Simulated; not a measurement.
## Effect of biaxial strain +2.50 %, plane normal [001], relaxed out of plane on PbSe

Base system: PbSe in the rock salt structure (space group Fm-3m, No. 225; a = 6.0408 Å). Axes: x, y, z lie along the cube axes.

One thing is altered: tensile biaxial strain of 2.50 % in the plane normal to [001], as in epitaxy on a mismatched substrate; the out-of-plane cell vector and the atoms relax.

Level of theory: LDA, PAW, cutoff 420 eV, scalar-relativistic without spin-orbit coupling. Settings: 10×10×10 k-points, 0.05 eV Fermi–Dirac smearing.

- Volume per atom = 28.84 Å³ (base 27.55 Å³)
- Shortest interatomic distance = 3.009 Å (base 3.020 Å)
- Energy relative to the base (free energy F) = +16 meV/atom
- Band gap = 0.18 eV (base zero)
- Gap character = direct at N
- Valley order (the lowest conduction-band minima on the path, energy above the VBM, named in the base's zone) = L along [1-1-1] 0.18 eV; a point along [1-10], about 0.6 Å⁻¹ from Γ 1.04 eV (base L along ⟨111⟩ 0.05 eV; a point along ⟨110⟩, about 0.6 Å⁻¹ from Γ 0.94 eV)
- Out-of-plane strain = -0.39 % (rough)

Without a gap, meshes like the base's 10×10×10 leave anisotropic stresses uncertain by several tenths of a GPa, and small strain energies with them. With Pb present, leaving out spin-orbit coupling can change the band edges. No phonon test of stability was made. The final runs are not spin-polarised. Gaps under 0.05 eV, about the width of the smearing, are given as zero. The zero or small gap of PbSe can change with the level of theory. k-point labels follow each cell's own Brillouin zone.
